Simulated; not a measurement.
Consider the energy of the reaction as written. Reaction: 4 cell B + H (atom) → cell A. The sign is products less reactants.

Cell A: a sheet of composition Ge8H laid out as a (111) plane of Ge (diamond, Fd-3m), 9 atoms, hexagonal cell of 8.15 Å (57.5 Å²), symmetry P3m1, 2.4 Å thick under 16 Å of vacuum, in-plane vectors held at the crystal's; planes from bottom to top: Ge4 × 2 | H; added, foreign or displaced atoms, above the top plane: H bound to 1 Ge at 1.56 Å; a model cell; spin state with PBE: net moment 0.9 μB a cell, k-point mesh 4×4×1.
```xyz
9
Lattice="8.1484 0.0000 0.0000 -4.0742 7.0567 0.0000 0.0000 0.0000 18.3381" Properties=species:S:1:pos:R:3 pbc="T T T"
Ge     0.0000     2.3522     8.8010
Ge     2.0462     1.1709     8.0086
Ge    -2.0258     5.8871     8.6583
Ge     0.0000     4.7150     8.0086
Ge     4.0742     2.3392     8.6583
Ge     6.1022     1.1709     8.0086
Ge     2.0258     5.8871     8.6583
Ge     4.0742     4.7045     8.0021
H      0.0000     2.3522    10.3642
```

Cell B: a sheet of composition Ge2 laid out as a (111) plane of Ge (diamond, Fd-3m), 2 atoms, hexagonal cell of 4.07 Å (14.4 Å²), symmetry P-3m1, 0.7 Å thick under 16 Å of vacuum, in-plane vectors held at the crystal's; planes from bottom to top: Ge × 2; all atoms within 0.5 Å of the crystal's sites, so no reconstruction, which faces of such crystals often take at lower energy; a model cell; spin state with PBE: run without spin, k-point mesh 8×8×1.
```
Ge
1.0
    4.07419     0.00000     0.00000
   -2.03709     3.52835     0.00000
    0.00000     0.00000    16.68238
Ge
2
Direct
  0.33333   0.66667   0.52008
  0.66667   0.33333   0.47992
```

Reference: an isolated H atom (doublet) in a box of 11 × 11 × 12 Å.

Plane-wave PAW calculations with the program, its PAW set soft_1, cutoff 420 eV. The structures are at rest with PBE, within the held lattices. Neutral cells; Fermi-Dirac smearing of at most 0.05 eV in the solids, energies taken to zero width. A dispersion term (D3(BJ), or D4 for r2SCAN) was computed beside these levels and is taken off wherever the name lacks it. Nuclei at rest; no vibrational terms. The structures are the rest points that the relaxations reached, not proven lowest. Spin states are those reached from the starting moments, not proven ground states. No correction for cell size. Cell A has symmetry P3m1 and got no random move, so less symmetric positions, which may lie lower, weren't tried. Cell B has symmetry P-3m1 and got no random move, so less symmetric positions, which may lie lower, weren't tried.

Problem. What is the computed value (PBE)?

Solution. -1.83 eV, for 4 cell B + H (atom) → cell A.
